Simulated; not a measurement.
Worked example: self-consistent single point of Os2LuSi2 (I4/mmm, 5 atoms in the cell) in the unnamed code

Method: r2SCAN, default PAW files made with PBE (plane waves; the unnamed code).

The input file:

Unnamed-code input:
```yaml
# Lu(SiOs)2
crystal:
  lattice:
    - [-2.05985000, 2.05985000, 4.78670000]
    - [2.05985000, -2.05985000, 4.78670000]
    - [2.05985000, 2.05985000, -4.78670000]
  atoms:
    - { symbol: Os, position_ang: [0.00000000, 2.05985000, 2.39335000] }
    - { symbol: Os, position_ang: [2.05985000, 0.00000000, 2.39335000] }
    - { symbol: Lu, position_ang: [0.00000000, 0.00000000, 0.00000000] }
    - { symbol: Si, position_ang: [0.00000000, 0.00000000, 3.59002500] }
    - { symbol: Si, position_ang: [-0.00000000, 0.00000000, 5.98337500] }
basis:
  ecutwfc: 500.0
kpoints:
  mp_grid: { grid: [8, 8, 8] }
hamiltonian:
  xc: r2scan
  pseudopotentials: { kind: paw }
scf:
  occupations: { method: cold, width: 0.1 }
output:
  forces: true
  eigenvalues: true
  stress: true
```

Output (repeated stretches shortened):

```
WARN dft: RAYON_NUM_THREADS=1 ignored (pool sized by the plan → 1); use --threads N
Pseudopotentials: kind: paw
Pseudopotential: Os, paw, valence charge 16
Pseudopotential: Lu, paw, valence charge 25
Pseudopotential: Si, paw, valence charge 4
Crystal: 5 atoms, lattice volume = 81.240 Å³
Basis set: ecut = 500 eV, 2081 PW (Γ), exchange–correlation on 180×180×180 points (64 copies of the dense FFT grid, shifted against one another)
Bands: 39, of which v1, the nominal top of the filled ones, is band 33 counted from 1 (32 counted from 0)
Symmetry: 16 space group operations
Space group: I4/mmm (ITA 139), of the structure as read, at distance tolerance 4.3e-5 Å
k-points: 59 of 512
PAW frozen core: Os, regenerated for the run's functional
PAW frozen core: Lu, regenerated for the run's functional
PAW frozen core: Si, regenerated for the run's functional
Initial density: superposition of atomic densities (neutral atoms: chi_scale 0, normalization atom), corrected by the library's trained network
Initial wavefunctions: pseudopotential atomic-orbital guess
Eigensolver: davidson
Functional: x = r2scan, c = r2scan; τ floored in thin density (d = 2e-4 eV/Å³)
SCF iter   1: F=—  HF=-38820.790189 eV  |F-HF|=—  |Δ(HF+E_count)|=         —  Δρ=1.43e-2  dr2=2.94e-1  dr2_τ=1.33e-1  ethr=1.77e-3  ⟨swp⟩=6.7  Hψ=10501  notcnv=0
all-band conjugate gradients solve this SCF's bands
preconditioner: auto → Kerker (q_TF=auto, 2.629 Å⁻¹)
SCF iter   2: F=—  HF=-38820.800815 eV  |F-HF|=—  |Δ(HF+E_count)|=   1.06e-2  S|Δr|=    0.00e0  Δρ=5.91e-3  dr2=3.51e-2  dr2_τ=1.15e-2  ethr=4.52e-4  ⟨swp⟩=3.1  Hψ=5109  notcnv=0  defer=89
SCF iter   3: F=—  HF=-38820.795688 eV  |F-HF|=—  |Δ(HF+E_count)|=   5.13e-3  S|Δr|=    0.00e0  Δρ=3.39e-3  dr2=1.11e-2  dr2_τ=1.23e-3  ethr=5.41e-5  ⟨swp⟩=2.1  Hψ=4240  notcnv=0  defer=89
SCF iter   4: F=—  HF=-38820.795287 eV  |F-HF|=—  |Δ(HF+E_count)|=   4.01e-4  S|Δr|=    0.00e0  Δρ=2.14e-3  dr2=6.09e-3  dr2_τ=1.77e-4  ethr=1.71e-5  ⟨swp⟩=2.0  Hψ=3555  notcnv=0  defer=89
SCF iter   5: F=—  HF=-38820.795182 eV  |F-HF|=—  |Δ(HF+E_count)|=   1.05e-4  S|Δr|=    0.00e0  Δρ=4.94e-4  dr2=4.69e-4  dr2_τ=9.81e-6  ethr=9.36e-6  ⟨swp⟩=2.7  Hψ=3678  notcnv=0  defer=89
SCF iter   6: F=—  HF=-38820.795267 eV  |F-HF|=—  |Δ(HF+E_count)|=   8.43e-5  S|Δr|=    0.00e0  Δρ=1.36e-4  dr2=3.29e-5  dr2_τ=4.62e-7  ethr=7.21e-7  ⟨swp⟩=2.0  Hψ=3589  notcnv=0  defer=89
SCF iter   7: F=—  HF=-38820.795375 eV  |F-HF|=—  |Δ(HF+E_count)|=   1.09e-4  S|Δr|=    0.00e0  Δρ=4.63e-5  dr2=1.71e-6  dr2_τ=3.65e-8  ethr=5.07e-8  ⟨swp⟩=2.0  Hψ=4006  notcnv=0  defer=88
SCF iter   8: F=—  HF=-38820.795376 eV  |F-HF|=—  |Δ(HF+E_count)|=   8.32e-7  S|Δr|=    0.00e0  Δρ=1.42e-5  dr2=2.92e-7  dr2_τ=1.51e-8  ethr=2.62e-9  ⟨swp⟩=2.0  Hψ=4047  notcnv=0  defer=88
SCF iter   9: F=-38820.795376 eV  HF=-38820.795376 eV  |F-HF|=1.27e-8  |Δ(HF+E_count)|=   1.41e-7  S|Δr|=    0.00e0  Δρ=5.35e-6  dr2=2.95e-8  dr2_τ=1.85e-9  ethr=1.54e-10  ⟨swp⟩=12.6  Hψ=14393  notcnv=0
SCF 1 converged in 9 iterations: F = -38820.795376 eV  dr2 = 2.95e-8
SCF converged after 9 iterations
Stability not checked (fill_not_monotonic)
Free energy (F): -38820.795376 eV
Harris-Foulkes:  -38820.795376 eV  (|F-HF|=1.27e-8)
Internal energy: -38820.795988 eV  (E = F + TS)
E sigma→0 (E₀):  -38820.795580 eV
Entropy (-TS):   0.000612 eV (0.122 meV/atom)
Fermi energy:    17.085668 eV
Step filling:    the computed levels leave a gap of 0.0308 eV = 0.3 smearing widths
--- Per-component energies (eV) ---
  E_band       = -253.141531
  E_kinetic    = 1639.898392
  E_local      = -9355.299858  (includes V_loc(G=0)·N_el)
  E_nonlocal   = 615.667335
  E_hartree    = 3946.820354
  E_xc         = -828.849551
  E_vxc        = -1028.598380  (∫ρ·V_xc dr)
  E_paw        = -26501.196984  (= ΣΔE_a)
  E_vpaw       = -76.055243  (= ΣTr[D̂ρ^β])
  E_aug_tail   = -0.000274  (compensation charges beyond the density's cutoff)
  E_vtau       = 57.611996  (kinetic-family band-sum trace: ∫τ·v_τ [+ j·A + Jᵃ·Aᵃ] dr)
  E_ewald      = -8337.590033
  E_core_change = -0.245369  (= ΣΔE_core)
  E_smearing   = 0.000612  (= −TS)
  E_closure    = 0.000000  (closes the sum)
  Σ components = -38820.795376   (vs F -38820.795376, Δ=0.00e0)
--- Forces (eV/Å), atoms counted from 1 ---
  atom   1  Os     0.00000000     0.00000000     0.00000000
  atom   2  Os    -0.00000000     0.00000000     0.00000000
  atom   3  Lu    -0.00000000     0.00000000    -0.00000000
  atom   4  Si     0.00000000     0.00000000    -0.38231257
  atom   5  Si     0.00000000     0.00000000     0.38231257
  max |Σ_I F_I| component: 1.11e-16 eV/Å
--- Stress (GPa, compression-positive) ---
        0.088742       0.000000       0.000000
        0.000000       0.088742       0.000000
        0.000000      -0.000000      -1.284062
  P = ⅓ Tr σ = -0.3689 GPa (-3.689 kbar)
  The stress holds the Pulay correction. Without it, at fixed plane waves, as pw.x and ABINIT print it: P = -0.4270 GPa
--- Band table (eV; the first three rows and the last of 59) ---
  k-point 0: bands = ["-70.2467", "-70.2174", "-40.6854", "-29.3176", "-29.3176", "-29.0701", "-29.0370", "-29.0370", "-29.0021", "-10.7546", "-10.7546", "-10.6215", "5.0286", "8.8147", "10.3022", "11.9548", "11.9548", "12.1375", "12.1551", [...]
  k-point 1: bands = ["-70.2445", "-70.2195", "-40.6852", "-29.3236", "-29.2730", "-29.0849", "-29.0648", "-29.0328", "-29.0068", "-10.7620", "-10.7600", "-10.6208", "5.3476", "8.9643", "10.5509", "11.7144", "12.0394", "12.1357", "12.1548", [...]
  k-point 2: bands = ["-70.2393", "-70.2247", "-40.6846", "-29.3379", "-29.1991", "-29.1644", "-29.0521", "-29.0230", "-29.0180", "-10.7783", "-10.7730", "-10.6192", "6.1611", "9.2998", "10.4973", "11.8432", "12.0848", "12.1193", "12.1459", [...]
  k-point 58: bands = ["-70.2467", "-70.2174", "-40.6856", "-29.3177", "-29.3177", "-29.0694", "-29.0370", "-29.0370", "-29.0016", "-10.7526", "-10.7526", "-10.6352", "6.4813", "6.7463", "10.5518", "12.0924", "12.1018", "12.1018", "12.1373", [...]
```

The run converged in 9 iterations.

The starting cell comes from a database of published, mostly measured structures (it also holds non-ambient and calculated ones), without a prior relaxation at this level. Spin-orbit coupling is off. Spin polarisation is off. The unnamed code's pressure includes its estimate of the finite-basis (Pulay) stress.
